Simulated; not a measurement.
Terminations of the (110) surface of silicon, measured from the surface 'H on every dangling bond'. Atoms come from or go to: B: alpha boron, C: graphite, Cl: ½ Cl2(g), Ge: germanium, H: ½ H2(g), O: ½ O2(g), Si: silicon. ΔE is the energy of forming the row's surface from that one (negative: more stable at these reservoirs); the vacuum level's shift is aligned on the shared bottom. No zero-point or thermal terms. These are constructed structures in small cells; real faces may alloy, dewet or reconstruct in larger ones, and not all known structures of the face are among them. Slabs of about 16 Å, Fermi-Dirac smearing of 0.025 eV. Bottom of the slabs: built like the top, H on every dangling bond, free. Relaxed from the named starts with such symmetry as they have, on meshes of like density; energies extrapolated to zero smearing; spin only where a row says so; no spin-orbit coupling, no U. Brackets mark spin-polarised runs, whose order is one that fits the cell. Where a second, spin-polarised start was run, the lower counts. A dash marks a value that is undefined for that row (no clear gap, or no work function of a gapped slab) or was not read reliably on its mesh.

The numbers are results of PBE (plane waves to 420 eV, PAW), not measurements.

| surface | atoms added per 1x1 | ΔE per 1x1 (eV) | shift of the vacuum level (eV) | work function (eV) |
|---|---|---|---|---|
| Ge on the surface atoms and those under them, H on every dangling bond | +4 Ge, -4 Si | 0.47 | -0.06 | – |
| C on one of 2 surface atoms, no caps | +1 C, -2 H, -1 Si | 3.22 | 0.16 | – |
| Ge on one of 2 atoms under the surface, H on every dangling bond | +1 Ge, -1 Si | ___ | -0.03 | – |
| Ge on one of 2 surface atoms, Cl on every dangling bond (like top atoms buckled by 0.5 Å) | +2 Cl, +1 Ge, -2 H, -1 Si | -2.24 | 1.61 | – |
| Cl on 1 of 2 dangling bonds, none on a one-bond Si at depth 0.0 Å [spin, 1.0 μB a cell] | +1 Cl, -2 H | -0.45 | 0.83 | – |
| B on one of 2 atoms under the surface, Cl on every dangling bond (like top atoms buckled by 0.4 Å) [spin start, no net moment] | +1 B, +2 Cl, -2 H, -1 Si | -1.64 | 1.44 | 6.19 |
| CH3 on every dangling bond | +2 C, +4 H | -1.12 | -0.86 | – |
| C on one of 2 atoms under the surface, no caps (like top atoms buckled by 0.7 Å) | +1 C, -2 H, -1 Si | 3.20 | 0.40 | 4.80 |
| OH on every dangling bond | +2 O | ___ | 0.80 | – |
| H on 1 of 2 dangling bonds, none on a one-bond Si at depth 0.0 Å [spin, 1.0 μB a cell] | -1 H | 1.11 | 0.13 | – |
| Ge on one of 2 atoms under the surface, no caps (like top atoms buckled by 0.8 Å) | +1 Ge, -2 H, -1 Si | 1.87 | 0.44 | 5.04 |
| C on one of 2 atoms under the surface, Cl on every dangling bond (like top atoms buckled by 0.6 Å) | +1 C, +2 Cl, -2 H, -1 Si | -1.38 | 1.32 | – |

**Question.** Some entries are withheld; supply them.

**Answer.** 
- Ge on one of 2 atoms under the surface, H on every dangling bond, ΔE per 1x1 (eV): 0.07
- OH on every dangling bond, ΔE per 1x1 (eV): -6.26
